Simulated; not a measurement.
Take ZnInGaO$_{4}$ (space group R3m, No. 160) as the base.

```yaml
crystal:
  lattice:
    - [1.65551, 0.95581, 8.58742]
    - [-1.65551, 0.95581, 8.58742]
    - [0.00000, -1.91161, 8.58742]
  atoms:
    - { symbol: In, position: [0.99693, 0.99693, 0.99693] }
    - { symbol: Ga, position: [0.21290, 0.21290, 0.21290] }
    - { symbol: Zn, position: [0.78126, 0.78126, 0.78126] }
    - { symbol: O, position: [0.13652, 0.13652, 0.13652] }
    - { symbol: O, position: [0.87896, 0.87896, 0.87896] }
    - { symbol: O, position: [0.28862, 0.28862, 0.28862] }
    - { symbol: O, position: [0.70480, 0.70480, 0.70480] }
```

Cartesian axes are those of the cell as printed.

Calculations: r2SCAN, PAW, 500 eV (without spin-orbit coupling), earlier PAW set.

Base values:

```
Quantity                             Result
---------------------  --------------------
Valence-band top at Γ  0.00, 0.00, -0.60 eV
Volume per atom                    11.65 Å³
```

Modification: biaxial strain +0.69 %, plane normal [001], relaxed out of plane (Cartesian); in-plane vectors clamped, the third vector and the atoms free.

Problem. Estimate the effect on the valence-band top at Γ.

Solution. The valence-band top at Γ (three highest levels, from the VBM) becomes 0.00, 0.00, -0.58 eV (base: 0.00, 0.00, -0.60 eV).

Problem. Predict the new volume per atom.

Solution. The volume per atom rises by 0.08 Å³ to 11.73 Å³.

The levels and masses belong to the bands next to the band gap. No phonon test of stability was made.
